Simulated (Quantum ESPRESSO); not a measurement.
Density of states of PtAs2 (Pa-3, 12 atoms in the cell).

```xyz
12
Lattice="5.8804 0.0000 0.0000 0.0000 5.8804 0.0000 0.0000 0.0000 5.8804" Properties=species:S:1:pos:R:3 pbc="T T T"
As     3.6282     5.1924     0.6880
As     0.6880     3.6282     5.1924
As     3.6282     3.6282     3.6282
As     2.2522     2.2522     2.2522
As     5.1924     0.6880     3.6282
As     5.1924     2.2522     0.6880
As     0.6880     5.1924     2.2522
As     2.2522     0.6880     5.1924
Pt     0.0000     2.9402     2.9402
Pt     2.9402     0.0000     2.9402
Pt     0.0000     0.0000     0.0000
Pt     2.9402     2.9402     0.0000
```

Method of the run: LDA (PZ), GBRV 1.5 ultrasoft (LDA) pseudopotentials (plane waves; Quantum ESPRESSO).

SCF settings: ecutwfc = 40 Ry; ecutrho = 320 Ry; occupations = smearing; smearing = gauss; degauss = 0.00147 Ry; potentials = {As: as_lda_v1.uspp.F.UPF, Pt: pt_lda_v1.4.uspp.F.UPF}; K_POINTS = automatic 3 3 3 0 0 0; conv_thr = 1e-10 Ry. Keys of the DOS step: nscf.calculation = nscf; nscf.verbosity = high; nscf.occupations = tetrahedra_opt; nscf.nbnd = 64; nscf.startingwfc = random; nscf.diago_thr_init = 1e-06; nscf.diagonalization = cg; nscf.K_POINTS = automatic 6 6 6 0 0 0; dos.x.fildos = dos.dat; dos.x.Emin = -15 eV; dos.x.Emax = 30 eV; dos.x.DeltaE = 0.1 eV.

The starting cell has typed, rounded lattice constants, without a prior relaxation at this level. Its lattice was rescaled by a random factor within 2.5 % of one. Spin-orbit coupling is off.

Total DOS (both spins), as means of the tabulated values in each energy bin; the zero is the program's Fermi level or highest filled level, and the curve is cut to this window:

```
E (eV) | states/eV/cell
    -7.75 |  0.00
    -7.25 | ############# 8.21
    -6.75 | ############### 9.39
    -6.25 | ################### 12.4
    -5.75 | ######### 5.81
    -5.25 | ############## 9.19
    -4.75 | ##################### 13.4
    -4.25 | ############################## 19.2
    -3.75 | ######################### 16.0
    -3.25 | ################# 11.0
    -2.75 | ########### 7.09
    -2.25 | ############### 9.35
    -1.75 | ######### 5.82
    -1.25 | ############ 7.66
    -0.75 | ##### 3.41
    -0.25 |  0.04
     0.25 | # 0.65
     0.75 | ######## 5.02
     1.25 | ######## 5.37
     1.75 | ######## 5.27
```

The gap on the 6 × 6 × 6 mesh of the DOS step is 0.46 eV.
